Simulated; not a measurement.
The reference is CdSe in the wurtzite structure (space group P6_3mc, No. 186; a = 4.383 Å, c = 7.155 Å).

All numbers come from PBE/PAW, without spin-orbit coupling, earlier PAW set.

For the base:

| Property | Result |
|---|---|
| Smallest direct gap | 0.54 eV |
| Shortest interatomic distance | 2.682 Å |
| Band gap | 0.54 eV |
| Gap character | direct at Γ |

Modification: Si takes the place of Cd on all its sites, then cell and atoms are relaxed.

**Question.** How does this affect the smallest direct gap, shortest interatomic distance, band gap and gap character?

**Answer.** The smallest direct gap grows by 0.33 eV, from 0.54 eV to 0.87 eV; the shortest interatomic distance drops by 0.196 Å, from 2.682 Å to 2.486 Å; the band gap falls by 0.337 eV, from 0.54 eV to 0.21 eV; the gap character goes from direct at Γ to indirect, H → k = (0.083, 0.083, 0) in the run's primitive reciprocal basis.

Stability against distortions was not tested. As relaxed here, SiSe is a hypothetical phase, not in the database extracts checked. SiSe changed shape or symmetry markedly on relaxing and may have left the parent's structure type. A zero or small gap of SiSe can be the functional's error rather than a property of the material.
